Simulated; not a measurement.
The parent structure is MoSe2 in the 2H-MoS2 type structure (space group P6_3/mmc, No. 194; a = 3.2278 Å, c = 12.3469 Å; layered, stacked along the Cartesian z axis).

Now apply this change: an isotropic linear strain of +1.34 %; the atoms relax in the strained cell.

Levels (PAW): PBEsol-D3(BJ) (420 eV, scalar-relativistic without spin-orbit coupling); r2SCAN (500 eV, without spin-orbit coupling); HSE06 (420 eV, no SOC).

One geometry, relaxed with PBEsol-D3(BJ), under each level:

| level | band gap | lowest conduction level above the VBM at special points |
|---|---|---|
| PBEsol-D3(BJ) | 0.62 eV | K 1.04 eV; H 1.05 eV; M 1.45 eV; L 1.48 eV |
| r2SCAN | 0.77 eV | K 1.12 eV; H 1.13 eV; M 1.54 eV; L 1.57 eV |
| HSE06 | 1.13 eV | K 1.49 eV; H 1.50 eV; M 2.01 eV; Γ 3.02 eV |

Single points use the geometry relaxed with PBEsol-D3(BJ). The hybrid gap comes from the SCF mesh plus the semilocal run's edge points and a few special points and is an upper bound. No phonon test of stability was made.
